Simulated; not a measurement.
System: GeS₂ (I-42d, No. 122, 6 atoms in the cell; start mp-7582). Method: r²SCAN-D4 (plane waves, PAW).

Numerical settings: plane-wave cutoff 500 eV, 10×10×10 k mesh, gaussian smearing 0.02 eV, scalar-relativistic PAW data made under PBE.

Cell (relaxed at this level):

Space group I-42d (No. 122); a = 5.574 Å, b = 5.574 Å, c = 9.073 Å, α = 90.00°, β = 90.00°, γ = 90.00°

```
atom  site  symmetry       x       y       z
----  ----  --------  ------  ------  ------
Ge      4a      -4..  0.0000  0.0000  0.0000
S       8d       .2.  0.2500  0.2648  0.3750
```
(The calculation used a cell of 6 atoms; values per cell refer to that cell.)

Estimate the band gap that the calculation returns.


- band gap: 2.89 eV (on the SCF k mesh)

Note: the relaxation could not lower the start's symmetry, so the cell can be a saddle point above a distorted one.

Spin–orbit coupling is not included.

The computed numbers hold no vibrational or temperature effects.

The result took about 6 core-minutes (a rough figure).

A start named mp-… is a Materials Project structure, which need not be a measured phase.
